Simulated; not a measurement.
Results of r²SCAN (PAW) for CdIn2O4 (Fd-3m, No. 227, 14 atoms in the cell; start mp-19803).

Settings: plane-wave cutoff 500 eV, 8×8×8 k mesh, Fermi–Dirac smearing 0.05 eV, scalar-relativistic PAW data made under PBE.

Cell (relaxed at this level):

Space group Fd-3m, origin choice 1 (No. 227); a = b = c = 9.201 Å, α = β = γ = 90.00°

```json
[
 {"atom": "Cd", "site": "8b", "symmetry": "-43m", "x": "0.5000", "y": "0.5000", "z": "0.5000"},
 {"atom": "In", "site": "16c", "symmetry": ".-3m", "x": "0.1250", "y": "0.1250", "z": "0.1250"},
 {"atom": "O", "site": "32e", "symmetry": ".3m", "x": "0.3619", "y": "0.3619", "z": "0.3619"}
]
```
(The calculation used a cell of 14 atoms; values per cell refer to that cell.)

Question: Predict the band gap.

Answer: 
- band gap = 1.57 eV (on the SCF k mesh)

Note: the relaxation could not lower the start's symmetry, so the cell can be a saddle point above a distorted one.

Spin–orbit coupling is not included.

Cost on a shared machine: very roughly 4 core-minutes.

A start named mp-… is a Materials Project structure, which need not be a measured phase.

The program is a first-principles code.
